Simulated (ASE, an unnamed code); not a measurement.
A thermal frame of MgF2 (rutile type), cell Mg32F64, with the crystal as the starting point [in the CHGNet run: it stayed crystalline; mean temperature 784 K (target 770 K); density 2.93 g/cm³, volume +9 % from the start crystal's; mean pressure 0.4 GPa against a target of 0], from MD with the machine-learned potential CHGNet 0.3.0 in ASE at 770 K. The numbers are results of PBE (plane waves, PAW; the unnamed code), not measurements.

| Item | Value |
|---|---|
| plane-wave cutoff | 420 eV |
| k-points | Γ only |
| Fermi-Dirac width | 0.066 eV |
| spin | not polarised; no spin-orbit coupling |

A check of the k-sampling: on the last frame of the same run a denser mesh moved the PBE forces by 0.001 eV/Å rms, the static pressure by -0.01 GPa and the free energy by 0 meV/atom.

```yaml
crystal:
  lattice:
    - [9.49905, 0.00000, 0.00000]
    - [0.00000, 9.48623, 0.00000]
    - [0.00000, 0.00000, 12.54291]
  atoms:
    - { symbol: Mg, position: [0.02341, 0.99561, 0.97130] }
    - { symbol: Mg, position: [0.28198, 0.25548, 0.10602] }
    - { symbol: F, position: [0.19698, 0.09531, 0.99144] }
    - { symbol: F, position: [0.42547, 0.06991, 0.11463] }
    - { symbol: F, position: [0.11853, 0.39159, 0.10110] }
    - { symbol: F, position: [0.39783, 0.31852, 0.97218] }
    - { symbol: Mg, position: [0.01515, 0.98440, 0.21644] }
    - { symbol: Mg, position: [0.25989, 0.21846, 0.36594] }
    - { symbol: F, position: [0.17700, 0.14094, 0.21786] }
    - { symbol: F, position: [0.42876, 0.04959, 0.35139] }
    - { symbol: F, position: [0.09219, 0.36069, 0.34946] }
    - { symbol: F, position: [0.36183, 0.32229, 0.25062] }
    - { symbol: Mg, position: [0.04063, 0.96820, 0.48285] }
    - { symbol: Mg, position: [0.29385, 0.23343, 0.60248] }
    - { symbol: F, position: [0.20795, 0.10539, 0.48861] }
    - { symbol: F, position: [0.43742, 0.06616, 0.59189] }
    - { symbol: F, position: [0.12617, 0.36087, 0.61152] }
    - { symbol: F, position: [0.39429, 0.30921, 0.47234] }
    - { symbol: Mg, position: [0.03939, 0.99652, 0.73395] }
    - { symbol: Mg, position: [0.29206, 0.20233, 0.86329] }
    - { symbol: F, position: [0.19649, 0.13279, 0.74010] }
    - { symbol: F, position: [0.45051, 0.06860, 0.83557] }
    - { symbol: F, position: [0.11336, 0.37919, 0.84789] }
    - { symbol: F, position: [0.37115, 0.34149, 0.74026] }
    - { symbol: Mg, position: [0.02620, 0.48444, 0.96238] }
    - { symbol: Mg, position: [0.26887, 0.73804, 0.10192] }
    - { symbol: F, position: [0.17056, 0.63378, 0.96802] }
    - { symbol: F, position: [0.41589, 0.56775, 0.12115] }
    - { symbol: F, position: [0.12045, 0.86946, 0.11224] }
    - { symbol: F, position: [0.35239, 0.83733, 0.98137] }
    - { symbol: Mg, position: [0.00299, 0.46227, 0.21384] }
    - { symbol: Mg, position: [0.26895, 0.72054, 0.34911] }
    - { symbol: F, position: [0.19928, 0.59475, 0.23327] }
    - { symbol: F, position: [0.41509, 0.56319, 0.36302] }
    - { symbol: F, position: [0.12977, 0.87949, 0.34363] }
    - { symbol: F, position: [0.35628, 0.83456, 0.23015] }
    - { symbol: Mg, position: [0.03065, 0.48788, 0.47516] }
    - { symbol: Mg, position: [0.27842, 0.74511, 0.60792] }
    - { symbol: F, position: [0.16500, 0.63083, 0.48157] }
    - { symbol: F, position: [0.43981, 0.58804, 0.61140] }
    - { symbol: F, position: [0.11975, 0.85528, 0.59540] }
    - { symbol: F, position: [0.37467, 0.80676, 0.46181] }
    - { symbol: Mg, position: [0.04499, 0.49671, 0.72566] }
    - { symbol: Mg, position: [0.27308, 0.74546, 0.85462] }
    - { symbol: F, position: [0.17724, 0.64112, 0.72565] }
    - { symbol: F, position: [0.41822, 0.61603, 0.85112] }
    - { symbol: F, position: [0.14365, 0.90631, 0.84389] }
    - { symbol: F, position: [0.39087, 0.82483, 0.72026] }
    - { symbol: Mg, position: [0.52328, 0.97542, 0.98900] }
    - { symbol: Mg, position: [0.76435, 0.21981, 0.10574] }
    - { symbol: F, position: [0.67046, 0.14603, 0.97333] }
    - { symbol: F, position: [0.92922, 0.07512, 0.09888] }
    - { symbol: F, position: [0.59889, 0.39980, 0.10519] }
    - { symbol: F, position: [0.87686, 0.33462, 0.97003] }
    - { symbol: Mg, position: [0.49874, 0.96017, 0.23300] }
    - { symbol: Mg, position: [0.80388, 0.22440, 0.35148] }
    - { symbol: F, position: [0.65300, 0.11007, 0.23161] }
    - { symbol: F, position: [0.95534, 0.06984, 0.36372] }
    - { symbol: F, position: [0.64195, 0.37754, 0.35696] }
    - { symbol: F, position: [0.85621, 0.32974, 0.22873] }
    - { symbol: Mg, position: [0.54898, 0.97828, 0.48028] }
    - { symbol: Mg, position: [0.74718, 0.21878, 0.60779] }
    - { symbol: F, position: [0.70000, 0.10135, 0.47012] }
    - { symbol: F, position: [0.92825, 0.07633, 0.61042] }
    - { symbol: F, position: [0.59514, 0.35607, 0.61574] }
    - { symbol: F, position: [0.87020, 0.31822, 0.47683] }
    - { symbol: Mg, position: [0.54132, 0.96711, 0.73339] }
    - { symbol: Mg, position: [0.77902, 0.24430, 0.86408] }
    - { symbol: F, position: [0.67043, 0.12008, 0.74547] }
    - { symbol: F, position: [0.95295, 0.09959, 0.85498] }
    - { symbol: F, position: [0.61739, 0.39306, 0.87531] }
    - { symbol: F, position: [0.83784, 0.33417, 0.72367] }
    - { symbol: Mg, position: [0.50933, 0.49742, 0.97510] }
    - { symbol: Mg, position: [0.77948, 0.72688, 0.10811] }
    - { symbol: F, position: [0.67863, 0.63955, 0.97083] }
    - { symbol: F, position: [0.91975, 0.59020, 0.05697] }
    - { symbol: F, position: [0.59575, 0.85297, 0.10736] }
    - { symbol: F, position: [0.89148, 0.84003, 0.97185] }
    - { symbol: Mg, position: [0.52812, 0.47888, 0.24326] }
    - { symbol: Mg, position: [0.77152, 0.73364, 0.35834] }
    - { symbol: F, position: [0.67980, 0.61723, 0.23653] }
    - { symbol: F, position: [0.93490, 0.56390, 0.34519] }
    - { symbol: F, position: [0.60991, 0.85823, 0.33811] }
    - { symbol: F, position: [0.86787, 0.83684, 0.22928] }
    - { symbol: Mg, position: [0.52037, 0.48972, 0.48722] }
    - { symbol: Mg, position: [0.77680, 0.72524, 0.61053] }
    - { symbol: F, position: [0.67879, 0.63454, 0.46516] }
    - { symbol: F, position: [0.93814, 0.59432, 0.59473] }
    - { symbol: F, position: [0.64613, 0.89751, 0.59743] }
    - { symbol: F, position: [0.88664, 0.81951, 0.47478] }
    - { symbol: Mg, position: [0.53055, 0.48070, 0.73468] }
    - { symbol: Mg, position: [0.78148, 0.73699, 0.85563] }
    - { symbol: F, position: [0.67473, 0.63847, 0.71981] }
    - { symbol: F, position: [0.93670, 0.61401, 0.83799] }
    - { symbol: F, position: [0.62486, 0.86693, 0.85028] }
    - { symbol: F, position: [0.87555, 0.84300, 0.74213] }
```

Problem. Give the forces on all atoms (eV/Å), the static pressure (no kinetic part), the Kohn-Sham gap at the supercell's Γ point.

Solution. 
```json
[
 {"atom": "Mg1", "Fx Fy Fz": "0.613 -1.148 0.539"},
 {"atom": "Mg2", "Fx Fy Fz": "0.387 -0.928 1.125"},
 {"atom": "F3", "Fx Fy Fz": "0.584 1.792 -0.472"},
 {"atom": "F4", "Fx Fy Fz": "0.015 0.586 -1.182"},
 {"atom": "F5", "Fx Fy Fz": "0.060 -0.470 -0.954"},
 {"atom": "F6", "Fx Fy Fz": "-1.623 -0.388 0.418"},
 {"atom": "Mg7", "Fx Fy Fz": "1.655 -0.621 1.692"},
 {"atom": "Mg8", "Fx Fy Fz": "0.664 -0.110 -1.503"},
 {"atom": "F9", "Fx Fy Fz": "-0.626 -0.304 0.206"},
 {"atom": "F10", "Fx Fy Fz": "-0.730 1.269 1.445"},
 {"atom": "F11", "Fx Fy Fz": "0.753 -0.390 0.423"},
 {"atom": "F12", "Fx Fy Fz": "0.439 0.237 -0.787"},
 {"atom": "Mg13", "Fx Fy Fz": "-0.329 -0.146 -0.483"},
 {"atom": "Mg14", "Fx Fy Fz": "0.223 -0.436 0.692"},
 {"atom": "F15", "Fx Fy Fz": "-0.923 0.350 0.210"},
 {"atom": "F16", "Fx Fy Fz": "0.083 0.391 0.917"},
 {"atom": "F17", "Fx Fy Fz": "-0.119 0.837 -0.464"},
 {"atom": "F18", "Fx Fy Fz": "-0.714 0.489 0.572"},
 {"atom": "Mg19", "Fx Fy Fz": "-1.033 -0.222 -1.106"},
 {"atom": "Mg20", "Fx Fy Fz": "0.195 0.577 -0.488"},
 {"atom": "F21", "Fx Fy Fz": "-0.049 -0.122 -0.951"},
 {"atom": "F22", "Fx Fy Fz": "-1.575 0.661 2.219"},
 {"atom": "F23", "Fx Fy Fz": "0.202 0.017 0.103"},
 {"atom": "F24", "Fx Fy Fz": "0.043 -0.307 -0.074"},
 {"atom": "Mg25", "Fx Fy Fz": "0.188 0.097 -0.240"},
 {"atom": "Mg26", "Fx Fy Fz": "0.236 -1.204 0.881"},
 {"atom": "F27", "Fx Fy Fz": "0.588 0.171 0.228"},
 {"atom": "F28", "Fx Fy Fz": "-0.283 0.810 -1.239"},
 {"atom": "F29", "Fx Fy Fz": "-0.829 0.427 -0.375"},
 {"atom": "F30", "Fx Fy Fz": "0.839 0.306 -0.078"},
 {"atom": "Mg31", "Fx Fy Fz": "1.477 1.203 1.386"},
 {"atom": "Mg32", "Fx Fy Fz": "-0.236 -0.152 0.009"},
 {"atom": "F33", "Fx Fy Fz": "-1.201 0.786 -0.389"},
 {"atom": "F34", "Fx Fy Fz": "0.546 -0.004 0.090"},
 {"atom": "F35", "Fx Fy Fz": "-0.356 -0.098 0.228"},
 {"atom": "F36", "Fx Fy Fz": "-1.087 -1.719 -0.544"},
 {"atom": "Mg37", "Fx Fy Fz": "-0.959 -1.072 -0.337"},
 {"atom": "Mg38", "Fx Fy Fz": "0.919 -1.176 -1.285"},
 {"atom": "F39", "Fx Fy Fz": "1.074 0.137 -0.122"},
 {"atom": "F40", "Fx Fy Fz": "-0.282 -0.328 -0.234"},
 {"atom": "F41", "Fx Fy Fz": "-0.503 1.491 0.821"},
 {"atom": "F42", "Fx Fy Fz": "0.297 0.451 1.471"},
 {"atom": "Mg43", "Fx Fy Fz": "-1.017 -0.858 -0.480"},
 {"atom": "Mg44", "Fx Fy Fz": "-0.669 0.268 -0.490"},
 {"atom": "F45", "Fx Fy Fz": "0.874 0.539 0.192"},
 {"atom": "F46", "Fx Fy Fz": "1.361 -1.901 0.409"},
 {"atom": "F47", "Fx Fy Fz": "-0.126 -0.662 0.458"},
 {"atom": "F48", "Fx Fy Fz": "-0.440 0.364 0.307"},
 {"atom": "Mg49", "Fx Fy Fz": "-0.156 -0.075 -0.426"},
 {"atom": "Mg50", "Fx Fy Fz": "-1.008 0.361 0.163"},
 {"atom": "F51", "Fx Fy Fz": "0.082 -0.840 0.928"},
 {"atom": "F52", "Fx Fy Fz": "-0.945 0.961 -0.254"},
 {"atom": "F53", "Fx Fy Fz": "1.212 -1.137 -0.001"},
 {"atom": "F54", "Fx Fy Fz": "0.312 0.124 1.373"},
 {"atom": "Mg55", "Fx Fy Fz": "1.609 0.795 -0.346"},
 {"atom": "Mg56", "Fx Fy Fz": "-1.331 -0.478 1.233"},
 {"atom": "F57", "Fx Fy Fz": "1.791 0.943 -0.665"},
 {"atom": "F58", "Fx Fy Fz": "-0.758 0.828 -0.996"},
 {"atom": "F59", "Fx Fy Fz": "-0.510 0.060 0.198"},
 {"atom": "F60", "Fx Fy Fz": "-0.177 -0.771 -1.412"},
 {"atom": "Mg61", "Fx Fy Fz": "-1.750 -0.717 -1.746"},
 {"atom": "Mg62", "Fx Fy Fz": "1.265 -0.397 -0.161"},
 {"atom": "F63", "Fx Fy Fz": "0.494 1.296 0.057"},
 {"atom": "F64", "Fx Fy Fz": "0.475 -0.133 -0.025"},
 {"atom": "F65", "Fx Fy Fz": "0.116 0.655 -0.539"},
 {"atom": "F66", "Fx Fy Fz": "0.127 0.451 0.893"},
 {"atom": "Mg67", "Fx Fy Fz": "0.205 -0.520 -1.664"},
 {"atom": "Mg68", "Fx Fy Fz": "-0.749 -0.461 -2.139"},
 {"atom": "F69", "Fx Fy Fz": "1.089 0.820 -0.579"},
 {"atom": "F70", "Fx Fy Fz": "-0.840 0.485 -0.138"},
 {"atom": "F71", "Fx Fy Fz": "0.316 0.127 -1.509"},
 {"atom": "F72", "Fx Fy Fz": "0.479 0.213 0.381"},
 {"atom": "Mg73", "Fx Fy Fz": "0.352 0.533 1.319"},
 {"atom": "Mg74", "Fx Fy Fz": "-0.766 0.085 -0.454"},
 {"atom": "F75", "Fx Fy Fz": "-0.297 0.059 0.441"},
 {"atom": "F76", "Fx Fy Fz": "-0.268 -0.078 2.270"},
 {"atom": "F77", "Fx Fy Fz": "0.771 0.287 -0.495"},
 {"atom": "F78", "Fx Fy Fz": "-0.810 0.056 0.335"},
 {"atom": "Mg79", "Fx Fy Fz": "-0.598 -0.580 -0.182"},
 {"atom": "Mg80", "Fx Fy Fz": "0.719 -0.010 -0.989"},
 {"atom": "F81", "Fx Fy Fz": "0.862 0.669 -0.554"},
 {"atom": "F82", "Fx Fy Fz": "-0.587 0.817 -0.324"},
 {"atom": "F83", "Fx Fy Fz": "0.640 0.063 0.909"},
 {"atom": "F84", "Fx Fy Fz": "-0.277 -0.489 -0.306"},
 {"atom": "Mg85", "Fx Fy Fz": "0.304 -0.576 -0.782"},
 {"atom": "Mg86", "Fx Fy Fz": "0.888 1.036 -1.119"},
 {"atom": "F87", "Fx Fy Fz": "-0.467 -0.609 1.721"},
 {"atom": "F88", "Fx Fy Fz": "-0.140 -0.819 0.687"},
 {"atom": "F89", "Fx Fy Fz": "0.196 -1.093 0.831"},
 {"atom": "F90", "Fx Fy Fz": "-0.536 0.067 0.089"},
 {"atom": "Mg91", "Fx Fy Fz": "-0.322 0.179 0.254"},
 {"atom": "Mg92", "Fx Fy Fz": "-0.052 0.196 0.091"},
 {"atom": "F93", "Fx Fy Fz": "-0.058 -0.575 0.712"},
 {"atom": "F94", "Fx Fy Fz": "0.639 -1.757 -0.029"},
 {"atom": "F95", "Fx Fy Fz": "-0.208 0.314 0.983"},
 {"atom": "F96", "Fx Fy Fz": "0.060 0.150 -0.793"}
]
```
static pressure (no kinetic part): -0.54 GPa
Kohn-Sham gap at the supercell's Γ point: 5.57 eV
